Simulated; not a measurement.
# Several settings converged on a (111) slab of CaMgNi4 (cut from a parent of space group no. 216; 12 atoms in the cell)

```
CELL_PARAMETERS angstrom
      4.92497     0.00000     0.00000
      2.46249     4.26515     0.00000
      0.00000     0.00000    20.53068
ATOMIC_POSITIONS crystal
  Ca 0.60847 0.60847 0.34095
  Ca 0.94180 0.94180 0.53682
  Mg 0.94180 0.94180 0.38992
  Mg 0.27514 0.27514 0.58578
  Ni 0.94431 0.44055 0.46318
  Ni 0.44055 0.94431 0.46318
  Ni 0.27514 0.27514 0.36599
  Ni 0.44055 0.44055 0.46318
  Ni 0.27764 0.77388 0.65905
  Ni 0.77388 0.27764 0.65905
  Ni 0.60847 0.60847 0.56185
  Ni 0.77388 0.77388 0.65905
```
Moments meant for the start (each program seeds them in its own way; μB, in the order of the atoms Ca Ca Mg Mg Ni Ni Ni Ni Ni Ni Ni Ni): 0.0 0.0 0.0 0.0 2.0 2.0 2.0 2.0 2.0 2.0 2.0 2.0.

Base method: LDA (PW92), default PAW files made with PBE (plane waves).

Base settings: basis.ecutwfc = 30.9 Ry; kpoints.mp_grid.grid = 4 4 1; hamiltonian.xc = lda; hamiltonian.pseudopotentials = {kind: paw} (the program's default PAW files); magnetization.spin_polarized = true; scf.occupations.method = fermi_dirac; scf.occupations.width = 0.0073 Ry.

The count of work is k-points × plane waves × bands × iterations; it is no time. Core times come from one kind of shared machine, to one figure; runs under 30 s give none.

**The vacuum**

The mesh stays at the base's, so the ladder's end is converged at best in this setting alone.

Only quantities that move along the ladder and can be compared are tabulated.

These are the values that this program gave, and no reference: magnetic slabs can end in a higher state.

| vacuum between outermost atoms (Å) | free energy less the last step's (meV/atom) | largest difference of a force vector from the last step's (eV/Å) | net moment (μB/atom) | count of work / last | core time / last (rough) |
|---|---|---|---|---|---|
| 3.0 | -124.92 | 0.878 | 0.102 | 0.13 | 0.09 |
| 5.0 | -13.21 | 0.236 | 0.145 | 0.21 | 0.09 |
| 7.0 | -3.52 | 0.066 | 0.143 | 0.13 | – |
| 10.0 | -1.77 | 0.028 | 0.145 | 0.27 | 0.1 |
| 14.0 | -0.90 | 0.014 | 0.146 | 0.34 | 0.2 |
| 30.0 | 0.00 | 0.000 | 0.148 | 1.0 | 1 |

Smallest vacuum between outermost atoms (Å) that holds the net moment within 0.02 μB/atom of the last step, with all finer ones: 5.0, at 0.21 of the last step's count of work and about 0.09 of the last step's time; the step before is off by 0.045 μB/atom.

Smallest vacuum between outermost atoms (Å) that holds the free energy within 5 meV/atom of the last step, with all finer ones: 7.0, at 0.13 of the last step's count of work; the step before is off by 13 meV/atom.

Smallest vacuum between outermost atoms (Å) that holds the forces within 0.02 eV/Å: not settled: the last two steps still differ by 0.014 eV/Å, over half the tolerance, so the ladder does not show it.

**The k-point mesh**

Only quantities that move along the ladder and can be compared are tabulated.

These are the values that this program gave, and no reference: magnetic slabs can end in a higher state.

| kpoints.mp_grid.grid | free energy less the last step's (meV/atom) | largest difference of a force vector from the last step's (eV/Å) | net moment (μB/atom) | count of work / last | core time / last (rough) |
|---|---|---|---|---|---|
| 2 2 1 | -46.75 | 0.332 | 0.093 | 0.14 | 0.09 |
| 4 4 1 | 2.09 | 0.055 | 0.146 | 0.25 | 0.2 |
| 5 5 1 | 3.27 | 0.062 | 0.094 | 0.21 | 0.2 |
| 7 7 1 | -0.24 | 0.018 | 0.043 | 0.41 | 0.3 |
| 9 9 1 | 0.21 | 0.007 | 0.078 | 0.67 | 0.5 |
| 11 11 1 | 0.00 | 0.000 | 0.057 | 1.0 | 1 |

The net moment is not settled on these meshes: from 7 7 1 on it still moves between 0.043 and 0.078 μB/atom, a spread that is a large part of the moment itself. The base's 4 4 1 mesh, on which the vacuum was varied, gives a much larger moment (0.146 μB/atom) than the finest mesh (0.057 μB/atom).

On the base run: the starting cell comes from a database of computed structures (which also holds hypothetical and non-ambient phases and stackings), without a prior relaxation at this level. The slab is cut from that crystal, and its faces are unrelaxed. Its lattice was rescaled by up to half a per cent. The moments shrank to a small part of their start, a low-spin state that need not be the lowest. The two faces of this cut differ, and no dipole correction was used. In the base run, forces exceed 1 eV/Å.

Keys are those of the program.
